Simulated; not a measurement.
Symmetric slabs, relaxed from ideal cuts in 1x1 cells, of group IV semiconductors: surface energy (J/m²) by functional, in the program (plane waves, PAW). All structures are PBE's; the other columns are single points with references at the same level. No spin polarisation (dangling bonds could carry moments), spin-orbit coupling, Hubbard U or dispersion.

```
system                                                                                         PBE   LDA  PBEsol  RPBE  r2SCAN
--------------------------------------------------------------------------------------------  ----  ----  ------  ----  ------
germanium (311), ideal cut with outer spacing 0.43 Å                                          1.07  1.32    1.22  0.95    1.33
germanium (111), ideal cut with outer spacing 0.83 Å                                          1.04  1.22    1.15  0.95    1.25
diamond (211), ideal cut with outer spacing 0.73 Å                                            5.98  6.62    6.37  5.71    6.43
germanium (310), ideal cut with outer spacing 0.91 Å                                          0.98   [?]    1.09  0.88    1.27
germanium (110), ideal cut with outer spacing 2.04 Å                                          1.23  1.45    1.37  1.13     [?]
germanium (311), ideal cut with outer spacing 1.30 Å                                          1.06  1.31    1.20  0.95    1.33
6H silicon carbide (10-10) (cut with 2 C + 2 Si on top), ideal cut with outer spacing 0.89 Å  3.84  4.20     [?]  3.66    4.18
diamond (311), ideal cut with outer spacing 0.27 Å                                            5.97  6.61    6.35  5.69    6.37
diamond (210), ideal cut with outer spacing 0.40 Å                                            5.70  6.41    6.09  5.38    6.13
silicon (332), ideal cut with outer spacing 0.58 Å                                            1.53  1.69    1.61  1.44     [?]
silicon (221), ideal cut with outer spacing 0.46 Å                                            1.54  1.67    1.61  1.46     [?]
silicon (331), ideal cut with outer spacing 0.31 Å                                            1.56  1.69    1.63  1.49     [?]
```

Q: Fill in the missing entries.

A: 
- germanium (310), ideal cut with outer spacing 0.91 Å, LDA: 1.18
- germanium (110), ideal cut with outer spacing 2.04 Å, r2SCAN: 1.49
- 6H silicon carbide (10-10) (cut with 2 C + 2 Si on top), ideal cut with outer spacing 0.89 Å, PBEsol: 4.06
- silicon (332), ideal cut with outer spacing 0.58 Å, r2SCAN: 1.77
- silicon (221), ideal cut with outer spacing 0.46 Å, r2SCAN: 1.75
- silicon (331), ideal cut with outer spacing 0.31 Å, r2SCAN: 1.76

The rows are a random draw from the class, without slabs that broke up. Germanium (311) stands with two cuts, which lie within about 0.02 J/m² of each other. Mean shift from PBE over these rows: LDA 0.32 J/m² (from 0.13 to 0.71, 12 rows); PBEsol 0.19 J/m² (from 0.07 to 0.39, 12 rows); RPBE -0.15 J/m² (from -0.32 to -0.07, 12 rows); r2SCAN 0.30 J/m² (from 0.20 to 0.44, 12 rows).

The program is a first-principles code.
